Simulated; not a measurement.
**MgSe: response to strain**

The reference is MgSe in the rock salt structure (space group Fm-3m, No. 225; a = 5.508 Å). Axes: x, y, z lie along the cube axes.

Strains are applied to the cell and any free atomic positions relax; under biaxial strain the out-of-plane vector relaxes too.

Computed with PBE (PAW; 420 eV plane waves; scalar-relativistic without spin-orbit coupling).

Notes on the quantities. energy relative to the base: free energy F.

```json
[
 {"biaxial strain, plane normal [001], relaxed out of plane (%)": "0", "energy relative to the base (meV/atom)": "0.0"},
 {"biaxial strain, plane normal [001], relaxed out of plane (%)": "0.5", "energy relative to the base (meV/atom)": "0.4"},
 {"biaxial strain, plane normal [001], relaxed out of plane (%)": "1", "energy relative to the base (meV/atom)": "?"},
 {"biaxial strain, plane normal [001], relaxed out of plane (%)": "1.5", "energy relative to the base (meV/atom)": "3.5"},
 {"biaxial strain, plane normal [001], relaxed out of plane (%)": "2", "energy relative to the base (meV/atom)": "6.1"},
 {"biaxial strain, plane normal [001], relaxed out of plane (%)": "2.5", "energy relative to the base (meV/atom)": "9.4"},
 {"biaxial strain, plane normal [001], relaxed out of plane (%)": "3", "energy relative to the base (meV/atom)": "13.2"}
]
```

Task: Fit ΔE = Aε² + Bε³ (ε in %) to the rows shown and predict the withheld row.

Result: Least squares on the printed values gives A = 1.65 and B = -0.061 meV/atom (largest residual 0.0 meV/atom); this predicts 1.6 meV/atom, and the run gives 1.6 meV/atom, in agreement.

Stability against distortions was not tested.
